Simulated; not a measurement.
Antifluorite Na2O was calculated with rVV10 (PAW).

Numerical settings: plane-wave cutoff 520 eV, 10×10×10 k mesh, Fermi–Dirac smearing 0.01 eV, scalar-relativistic PAW data made under PBE.

The cell is scaled about its equilibrium volume:

| V (Å³/atom) | P (GPa) | direct gap at Γ (eV) | smallest gap on the k mesh (eV) |
|---|---|---|---|
| 13.401 | 3.47 | 2.107 | 2.098 |
| 13.687 | 2.18 | 2.022 | 2.014 |
| 13.972 | 1.03 | 1.942 | 1.935 |
| 14.257 | 0.00 | 1.865 | 1.859 |
| 14.542 | -0.93 | 1.792 | 1.786 |
| 14.827 | -1.76 | 1.722 | 1.717 |
| 15.112 | -2.51 | 1.655 | 1.651 |

A straight line through the gaps at Γ against ln V gives a volume deformation potential dE_g(Γ)/d ln V of -3.8 eV: the gap at Γ widens under compression.
